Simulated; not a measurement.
# GaS: Ga → Hg

The reference is GaS in the beta-GaS type structure (space group P6_3/mmc, No. 194; a = 3.5344 Å, c = 15.0412 Å; layered, stacked along the Cartesian z axis).

One thing is altered: every Ga is replaced by Hg, then cell and atoms are relaxed.

Method: PBEsol-D3(BJ), PAW, cutoff 420 eV, no spin-orbit coupling, earlier PAW set. Settings: 13×13×4 k-points, 0.05 eV Fermi–Dirac smearing, for the changed cell.

- Volume per atom: 24.99 Å³ (base 20.34 Å³)
- Density: 7.73 g/cm³ (base 4.15 g/cm³)
- Lattice parameter a: 424.7 pm (base 353.4 pm)
- c/a ratio: 3.013 (base 4.256)
- Space group: P6_3/mmc (No. 194) (base P6_3/mmc (No. 194))
- Shortest interatomic distance: 245.7 pm (base 231.5 pm)
- Band gap: zero (base 1.29 eV)

Final structure:

```xyz
8
Lattice="4.2471 0.0000 0.0000 -2.1235 3.6781 0.0000 0.0000 0.0000 12.7957" Properties=species:S:1:pos:R:3 pbc="T T T"
Hg     0.0000     2.4520     7.9450
Hg     2.1235     1.2260     1.5472
Hg     2.1235     1.2260     4.8507
Hg     0.0000     2.4520    11.2485
S      0.0000     2.4520     1.3981
S      2.1235     1.2260     7.7960
S      2.1235     1.2260    11.3976
S      0.0000     2.4520     4.9997
```

With Hg present, leaving out spin-orbit coupling can change the band edges. No phonon test of stability was made. As relaxed here, HgS is a hypothetical phase, not in the database extracts checked. All final runs are without spin polarisation. HgS changed shape or symmetry markedly on relaxing and may have left the parent's structure type. The zero or small gap of HgS can change with the level of theory.
